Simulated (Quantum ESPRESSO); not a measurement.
Density of states of MnSb (P6_3/mmc, 4 atoms in the cell).

```
CELL_PARAMETERS angstrom
      4.19524     0.00000     0.00000
     -2.09762     3.63318     0.00000
      0.00000     0.00000     5.84568
ATOMIC_POSITIONS crystal
  Mn 0.00000 0.00000 0.00000
  Mn 0.00000 0.00000 0.50000
  Sb 0.66667 0.33333 0.75000
  Sb 0.33333 0.66667 0.25000
```
Moments meant for the start (each program seeds them in its own way; μB, in the order of the atoms Mn Mn Sb Sb): 4.0 4.0 0.0 0.0.

Method of the run: PBEsol, GBRV 1.5 ultrasoft (PBESOL) pseudopotentials (plane waves; Quantum ESPRESSO).

SCF settings: ecutwfc = 50 Ry; ecutrho = 400 Ry; occupations = smearing; smearing = cold; degauss = 0.019992 Ry; nspin = 2; potentials = {Mn: mn_pbesol_v1.5.uspp.F.UPF, Sb: sb_pbesol_v1.4.uspp.F.UPF}; K_POINTS = automatic 5 5 3 0 0 0; conv_thr = 1e-10 Ry; mixing_beta = 0.4. Keys of the DOS step: nscf.calculation = nscf; nscf.verbosity = high; nscf.occupations = tetrahedra_opt; nscf.nbnd = 38; nscf.startingwfc = random; nscf.diago_thr_init = 1e-06; nscf.diagonalization = cg; nscf.K_POINTS = automatic 16 16 10 0 0 0; dos.x.fildos = dos.dat; dos.x.Emin = -15 eV; dos.x.Emax = 30 eV; dos.x.DeltaE = 0.1 eV.

The starting cell comes from a database of computed structures (which also holds hypothetical and non-ambient phases and stackings), without a prior relaxation at this level. Its lattice was rescaled by a random factor within 2.5 % of one. Spin-orbit coupling is off.

Total DOS (both spins), as means of the tabulated values in each energy bin; the zero is the program's Fermi level or highest filled level, and the curve is cut to this window:

```
E (eV) | states/eV/cell
    -7.80 |  0.00
    -7.40 |  0.00
    -7.00 |  0.00
    -6.60 |  0.00
    -6.20 |  0.00
    -5.80 |  0.00
    -5.40 | ### 0.89
    -5.00 | ####### 1.82
    -4.60 | ######### 2.49
    -4.20 | ######### 2.43
    -3.80 | ############ 3.22
    -3.40 | ############## 3.96
    -3.00 | ###################### 6.11
    -2.60 | ############################ 7.58
    -2.20 | ############################## 8.25
    -1.80 | ############## 3.91
    -1.40 | ############## 3.76
    -1.00 | ######### 2.44
    -0.60 | ###### 1.74
    -0.20 | ######## 2.22
     0.20 | ######## 2.25
     0.60 | ###################### 6.11
     1.00 | ####################### 6.34
     1.40 | ################## 4.94
     1.80 | ########### 3.12
     2.20 | ########### 3.13
     2.60 | ####### 1.83
```

Around zero the curve holds about 2.2 states/eV/cell.
